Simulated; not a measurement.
Results of r²SCAN-D4 (PAW) for NiAs-type NiAs.

Input file:

Input:
```yaml
crystal:
  lattice:
    - [1.7948133729, -3.1087079519, 0.0]
    - [1.7948133729, 3.1087079519, 0.0]
    - [0.0, 0.0, 4.9958185728]
  atoms:
    - { symbol: Ni, position: [0.0, 0.0, 0.5] }
    - { symbol: Ni, position: [0.0, 0.0, 0.0] }
    - { symbol: As, position: [0.3333333333, 0.6666666667, 0.25] }
    - { symbol: As, position: [0.6666666667, 0.3333333333, 0.75] }
basis:
  ecutwfc: 560
  ecutrho_ratio: 4
  xc_grid: 3
kpoints:
  mp_grid: { grid: [18, 18, 12] }
hamiltonian:
  xc: r2scan
  dispersion: d4
  pseudopotentials: { kind: paw }
scf:
  occupations: { method: fermi_dirac, width: 0.05 }
  convergence: { dr2_threshold: 0.0000000004 }
output:
  forces: true
  stress: true
  eigenvalues: true
```

Output (set-up and result lines):

```
Crystal: 4 atoms, lattice volume = 55.749 Å³
Basis set: ecut = 560 eV, 1651 PW (Γ), exchange–correlation on 90×90×120 points (27 copies of the dense FFT grid, shifted against one another)
Bands: 40, of which v1, the nominal top of the filled ones, is band 33 counted from 1 (32 counted from 0)
Symmetry: 24 space group operations
Space group: P63/mmc (ITA 194), of the structure as read, at distance tolerance 3.8e-5 Å
k-points: 259 of 3888
Functional: x = r2scan, c = r2scan; τ floored in thin density (d = 2e-4 eV/Å³)
SCF iter   1: F=—  HF=-21421.483812 eV  |F-HF|=—  |Δ(HF+E_count)|=         —  Δρ=2.58e-2  dr2=2.75e-1  dr2_τ=9.70e-2
SCF iter   2: F=—  HF=-21421.642986 eV  |F-HF|=—  |Δ(HF+E_count)|=   1.59e-1  Δρ=1.78e-2  dr2=9.33e-2  dr2_τ=1.92e-3
  ...
SCF iter  10: F=—  HF=-21421.625338 eV  |F-HF|=—  |Δ(HF+E_count)|=   3.40e-8  Δρ=4.17e-6  dr2=1.09e-8  dr2_τ=7.48e-11
SCF iter  11: F=-21421.625338 eV  HF=-21421.625338 eV  |F-HF|=2.55e-11  |Δ(HF+E_count)|=  9.28e-10  Δρ=6.10e-7  dr2=1.46e-10  dr2_τ=2.34e-12
SCF 1 converged in 11 iterations: F = -21421.625338 eV  dr2 = 1.46e-10
SCF converged after 11 iterations
Free energy (F): -21421.625338 eV
Internal energy: -21421.610421 eV  (E = F + TS)
E sigma→0 (E₀):  -21421.617879 eV
Fermi energy:    15.819575 eV
--- Forces (eV/Å), atoms counted from 1 ---
  atom   1  Ni     0.00000000    -0.00000000     0.00000000
  atom   2  Ni     0.00000000    -0.00000000     0.00000000
  atom   3  As    -0.00000000    -0.00000000     0.00000000
  atom   4  As     0.00000000     0.00000000     0.00000000
--- Stress (GPa, compression-positive) ---
       -0.000273       0.000000       0.000000
        0.000000      -0.000273       0.000000
        0.000000       0.000000      -0.015836
  P = ⅓ Tr σ = -0.0055 GPa (-0.055 kbar)
```

The PAW data were made under PBE.
